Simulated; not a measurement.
Mg2Sn, pressure series

Take Mg2Sn (space group Fm-3m, No. 225; a = 6.761 Å) as the base.

Cell and atoms are relaxed at each pressure.

Calculations: r2SCAN (PAW, spin-orbit coupling left out).

Candidates:
(a) pressure 0.9 GPa
(b) pressure 22.5 GPa
(c) pressure 9 GPa
(d) pressure 4.5 GPa

Before the change:

The smallest direct gap comes out as 2.01 eV.

Problem. Order them by smallest direct gap, lowest first.

Solution. (a) pressure 0.9 GPa (2.10 eV), (d) pressure 4.5 GPa (2.40 eV), (c) pressure 9 GPa (2.67 eV), (b) pressure 22.5 GPa (2.78 eV)

Load acts through the strain it causes; cell and atoms are relaxed under it. Whether these cells are dynamically stable was not tested. Competing high-pressure phases were not computed.
